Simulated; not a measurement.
**PbSe: biaxial strain +2.50 %, plane normal [001], relaxed out of plane**

The parent structure is PbSe in the rock salt structure (space group Fm-3m, No. 225; a = 6.218 Å). Axes: x, y, z lie along the cube axes.

Now apply this change: tensile biaxial strain of 2.50 % in the plane normal to [001], as in epitaxy on a mismatched substrate; the out-of-plane cell vector and the atoms relax.

The values are results of DFT with PBE, PAW potentials and a 420 eV plane-wave cutoff, no spin-orbit coupling, not measurements. Γ-centred 9×9×9 mesh, Fermi–Dirac width 0.05 eV.

- Volume per atom = 31.40 Å³ (base 30.05 Å³)
- Space group = I4/mmm (No. 139) (base Fm-3m (No. 225))
- Shortest interatomic distance = 3.092 Å (base 3.109 Å)
- Energy relative to the base (free energy F) = +13 meV/atom
- Band gap = 0.53 eV (base 0.43 eV)
- Gap character = direct at N
- Out-of-plane strain = -0.53 %
- Ratio −ε⊥/ε∥ = 0.21
- Mean in-plane stress (compression positive) = -2.6 GPa

Cost of the whole job for the changed cell (relaxation, final SCF and bands): about 40 core-seconds (a rough figure).

With Pb present, leaving out spin-orbit coupling can change the band edges. Stability against distortions was not tested. k-point labels follow each cell's own Brillouin zone.
